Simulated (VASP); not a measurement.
## KI: band gap against strain

KI (rock salt, Fm-3m, 43.248 Å³/atom and stress up to 0.03 GPa in the relaxed cell, cube axes along x, y and z) under an equal strain ε along x and y, with z held. PBEsol in VASP (plane waves, PAW), 480 eV, 8×8×8 Γ-centred mesh, Gaussian smearing 0.05 eV; ions are relaxed, or left where forces stay under 0.02 eV/Å, within the symmetry of each cell. Gaps are the smallest on the run's k-mesh, which can miss an edge that lies off it, without spin-orbit coupling; in all rows the valence edge lies at Γ and the conduction edge at Γ.

Here s stands for strain and Eg for gap.

```csv
strain (%),gap (eV)
0.00,3.855
0.50,3.833
1.00,3.811
1.50,3.790
3.00,?
```

**Question.** Using a straight line, estimate the missing Eg at s = 3.00 from the other rows, showing the fit.

**Answer.** Means: s 0.75000, Eg 3.8223. About the means, the sum of products is -0.054250 and the sum of squares of s is 1.2500; the slope is their ratio. Least squares gives Eg = 3.8548 - 0.04340·s. Residuals (row less fit): 0.0002, -0.0001, -0.0004, 0.0003; standard error 0.0004 (degrees of freedom: 2). Over these rows the gap moves by -4.34 ± 0.03 eV per unit strain. At the withheld row, Eg = 3.8548 - 0.04340 × 3.0 = 3.7246 eV. The calculation gives 3.732 eV, 0.0074 eV above the prediction (6.0 % of the range of Eg in the table). The row lies outside the fitted rows, so this is an extrapolation. The scatter of the fitted rows lies at the last printed digit.

A polynomial of degree 2 through the 6 other runs of the series gives 3.732 there, so most of the miss is curvature that the fit leaves out. Spin-orbit coupling is left out, which can shift this property for KI. Rows are the converged runs of the series near zero and its far end, less any whose ions stayed unrelaxed beside relaxed ones; series whose fitted rows scatter by over a few per cent of the range, as at a crossing or softening among them, aren't shown in this form. Most that stay on the fit to the last digits aren't either.
